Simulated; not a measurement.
Structure of molten carbon (C72) (periodic cell): The frame is taken from the liquid, at a set temperature of 4500 K (mean kinetic temperature of the stretch 4427 K), run with the CHGNet potential and a short-range wall. The volume is set by the preparation, not predicted. It is a model cell: composition and starting density were chosen by hand, and all elements were melted together. Levels lie close to the Fermi energy in this frame, and no moments were tried. The stretch lasted under a few ps.

```yaml
crystal:
  lattice:
    - [8.40948, 0.00000, 0.00000]
    - [0.00000, 8.40948, 0.00000]
    - [0.00000, 0.00000, 8.40948]
  atoms:
    - { symbol: C, position: [0.24625, 0.84705, 0.49048] }
    - { symbol: C, position: [0.80614, 0.10819, 0.15709] }
    - { symbol: C, position: [0.93443, 0.18417, 0.07774] }
    - { symbol: C, position: [0.18759, 0.53136, 0.50965] }
    - { symbol: C, position: [0.02501, 0.85776, 0.71969] }
    - { symbol: C, position: [0.12352, 0.63391, 0.87149] }
    - { symbol: C, position: [0.93729, 0.44960, 0.38311] }
    - { symbol: C, position: [0.16874, 0.77150, 0.67211] }
    - { symbol: C, position: [0.54567, 0.21091, 0.50874] }
    - { symbol: C, position: [0.62451, 0.95261, 0.31318] }
    - { symbol: C, position: [0.47499, 0.83713, 0.04817] }
    - { symbol: C, position: [0.23045, 0.08625, 0.57216] }
    - { symbol: C, position: [0.72089, 0.33584, 0.78722] }
    - { symbol: C, position: [0.82451, 0.11614, 0.87970] }
    - { symbol: C, position: [0.08380, 0.21163, 0.77789] }
    - { symbol: C, position: [0.81318, 0.52686, 0.35899] }
    - { symbol: C, position: [0.94336, 0.50905, 0.09227] }
    - { symbol: C, position: [0.30672, 0.76872, 0.81835] }
    - { symbol: C, position: [0.59986, 0.84266, 0.79558] }
    - { symbol: C, position: [0.62069, 0.22591, 0.36084] }
    - { symbol: C, position: [0.58779, 0.93406, 0.95807] }
    - { symbol: C, position: [0.45487, 0.76404, 0.72954] }
    - { symbol: C, position: [0.24211, 0.45384, 0.09645] }
    - { symbol: C, position: [0.86772, 0.68122, 0.13719] }
    - { symbol: C, position: [0.55913, 0.57850, 0.09505] }
    - { symbol: C, position: [0.50792, 0.91614, 0.20124] }
    - { symbol: C, position: [0.32389, 0.28486, 0.03370] }
    - { symbol: C, position: [0.86927, 0.81113, 0.56506] }
    - { symbol: C, position: [0.91012, 0.80563, 0.00324] }
    - { symbol: C, position: [0.70662, 0.54294, 0.49610] }
    - { symbol: C, position: [0.68820, 0.90486, 0.57038] }
    - { symbol: C, position: [0.07704, 0.82450, 0.12230] }
    - { symbol: C, position: [0.54114, 0.31459, 0.23108] }
    - { symbol: C, position: [0.38345, 0.16748, 0.67645] }
    - { symbol: C, position: [0.19213, 0.93829, 0.36433] }
    - { symbol: C, position: [0.34481, 0.26613, 0.78052] }
    - { symbol: C, position: [0.17136, 0.12597, 0.42069] }
    - { symbol: C, position: [0.68104, 0.06191, 0.63898] }
    - { symbol: C, position: [0.25554, 0.27796, 0.38023] }
    - { symbol: C, position: [0.28037, 0.68506, 0.55548] }
    - { symbol: C, position: [0.52391, 0.08558, 0.61263] }
    - { symbol: C, position: [0.79744, 0.18932, 0.69998] }
    - { symbol: C, position: [0.80650, 0.45471, 0.72106] }
    - { symbol: C, position: [0.73982, 0.77874, 0.69124] }
    - { symbol: C, position: [0.36701, 0.02868, 0.22619] }
    - { symbol: C, position: [0.91392, 0.79029, 0.41928] }
    - { symbol: C, position: [0.16627, 0.96705, 0.06099] }
    - { symbol: C, position: [0.71527, 0.08928, 0.28994] }
    - { symbol: C, position: [0.60137, 0.85904, 0.44115] }
    - { symbol: C, position: [0.03788, 0.11006, 0.98803] }
    - { symbol: C, position: [0.62584, 0.43567, 0.11248] }
    - { symbol: C, position: [0.29133, 0.41847, 0.44265] }
    - { symbol: C, position: [0.06656, 0.10786, 0.65526] }
    - { symbol: C, position: [0.08642, 0.43789, 0.63906] }
    - { symbol: C, position: [0.10817, 0.54828, 0.00806] }
    - { symbol: C, position: [0.92225, 0.18608, 0.60545] }
    - { symbol: C, position: [0.81917, 0.66765, 0.27160] }
    - { symbol: C, position: [0.73759, 0.58960, 0.63957] }
    - { symbol: C, position: [0.17980, 0.33492, 0.76946] }
    - { symbol: C, position: [0.95611, 0.74385, 0.84492] }
    - { symbol: C, position: [0.19794, 0.40150, 0.26226] }
    - { symbol: C, position: [0.76084, 0.01716, 0.97095] }
    - { symbol: C, position: [0.93021, 0.40223, 0.57482] }
    - { symbol: C, position: [0.45235, 0.67614, 0.59961] }
    - { symbol: C, position: [0.28449, 0.83084, 0.98366] }
    - { symbol: C, position: [0.40605, 0.22203, 0.18096] }
    - { symbol: C, position: [0.50853, 0.70379, 0.18323] }
    - { symbol: C, position: [0.54810, 0.62991, 0.46688] }
    - { symbol: C, position: [0.02557, 0.40061, 0.24721] }
    - { symbol: C, position: [0.44472, 0.29356, 0.92845] }
    - { symbol: C, position: [0.05438, 0.84454, 0.31751] }
    - { symbol: C, position: [0.61058, 0.31998, 0.95217] }
```

Calculation: PBE, scalar-relativistic without spin-orbit coupling (plane waves to 420 eV, PAW). Sampling: one k-point at (1/4, 1/4, 1/4); Fermi-Dirac width 0.1 eV; no spin polarisation. One k-point is coarse where levels lie close to the Fermi energy, as here: forces can move by some tenths of an eV/Å on a denser mesh.

What static pressure (without the ions' kinetic part) does the frame have on this sampling and cutoff?

1.36 GPa

Which atoms bear the largest forces, and how large is the r.m.s. force component?

C24 (13.80 eV/Å along [0.27, -0.07, -0.96]), C62 (12.51 eV/Å along [-0.51, -0.57, 0.64]), C42 (11.63 eV/Å along [-0.55, -0.44, 0.71]), C57 (10.73 eV/Å along [-0.18, 0.24, 0.96]), C34 (9.84 eV/Å along [-0.18, -0.76, -0.62]), C46 (9.02 eV/Å along [0.31, -0.10, -0.94]), C16 (8.84 eV/Å along [-0.90, 0.38, 0.20]), C30 (8.45 eV/Å along [-0.58, 0.32, -0.75]). The r.m.s. component is 3.24 eV/Å.
